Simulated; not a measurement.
Defect migration in LaNbO4 (C2/c): interstitial Li, charge state +1. All values below come from PBE, PAW (plane waves to 420 eV).

96-site cell at the relaxed PBE lattice, the Γ point alone, smearing 0.01 eV, spin-restricted, no finite-size correction. Energies are static. Spin-orbit coupling is left out. The charge state is imposed; whether it is stable for some Fermi level was not computed. Sites that were not tried may lie lower.

The step: a direct jump of one Li atom; the atom moves 3.23 Å along (-0.49, 0.15, -0.49) of the unit cell; the moving atom starts with neighbours 2 O at 2.04, O at 2.05, O at 2.06, O at 2.29, O at 2.32 Å and ends with 2 O at 2.04, O at 2.05, O at 2.06, O at 2.29, O at 2.32 Å. On the band's own sampling the forward barrier is 1.33 eV. Harmonic modes of the moving Li atom alone, all others held, come from finite differences of 0.015 Å. The saddle point's order was not checked, and it lies on a symmetry element of the cell, where a band can be held.

Give the atom's modes at both geometries.

start 9.7, 13.1, 13.6 THz; saddle point 8.3i, 9.3 and 25.7 THz.

What attempt frequency and zero-point change of the barrier follow from these modes alone, and what classical rate at 300 K?

ν = (9.7 × 13.1 × 13.6) / (9.3 × 25.7) ≈ 7.2 THz. The zero-point energy changes the barrier by h/2 × (35.1 − 36.4) THz = -0.003 eV. The classical rate is ν exp(−E/kT), with E the forward barrier and kT taken unrounded at 300 K, ≈ 3e-10 s⁻¹. One atom's modes give a rough prefactor, not that of the whole cell.
